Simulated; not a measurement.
SrTiO₃ under load (space group R-3m), the program with PBEsol with spin-orbit coupling, rigid bands. Condition of this run: uniaxial stress along [111] of 1 GPa (compression positive) (the target of the relaxation). Band gap 1.83 eV, N_c = 4.55e19 cm⁻³ and N_v = 2.09e20 cm⁻³ at 300 K, conductivity masses of 0.660 mₑ (electrons) and 1.86 mₑ (holes). Take k_BT = 0.02585 eV.

Problem. What thermal injection velocity √(2k_BT/πm) limits a ballistic channel?

Solution. 6.62e6 cm/s for electrons and 3.94e6 cm/s for holes, a ratio of √(m_h/m_e) = 1.68, for dilute carriers.

Problem. Find the intrinsic carrier density and the intrinsic Fermi level.

Solution. n_i = √(N_c N_v) exp(−E_g/2k_BT) = 9.75e19 × exp(−35.39) = 4.1e4 cm⁻³. The level lies (k_BT/2) ln(N_v/N_c) = 20 meV from mid-gap (positive towards the conduction band). Each 0.1 eV added to the gap lowers n_i by a factor of 6.9.

Problem. A film of it is 5 nm thick. Estimate the confinement energies in an infinite well.

Solution. ħ²π²/(2m t²) = 0.376 eV·nm²/(m/mₑ × t²) gives 22.8 meV for electrons and 8.09 meV for holes, so the gap would widen to about 1.86 eV. Finite barriers and nonparabolic bands lower this, and with several valleys or bands the heaviest mass along the normal sets the lowest level, not this average.

Rigid bands with the computed gap; masses take one relaxation time for all states.
